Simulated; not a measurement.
A (0001) superlattice of 6 layers of ZnS and 6 of CdS (both in the wurtzite type), in-plane lattice that of ZnS; the cell holds Zn6S12Cd6 (ZnS held in this type, which need not be the stable form). The layers are 18.9 Å (ZnS) and 22.0 Å (CdS) thick, and the averaged potential energy of an electron has a slope of +4.7 MV/cm × e in ZnS.

Computed with PBE (plane waves to 420 eV, PAW). No spin–orbit coupling. Its k-point mesh 9×9×1, Fermi–Dirac width 0.01 eV.

Task: What slope does periodicity ask of CdS, and what drop builds up across ZnS?

Result: The potential must return over a period, so the slope in CdS is −(+4.7) × 18.9 / 22.0 = -4.0 MV/cm × e if the steps at the two interfaces cancel; the supercell shows -3.9. The drop across ZnS is 0.89 eV.
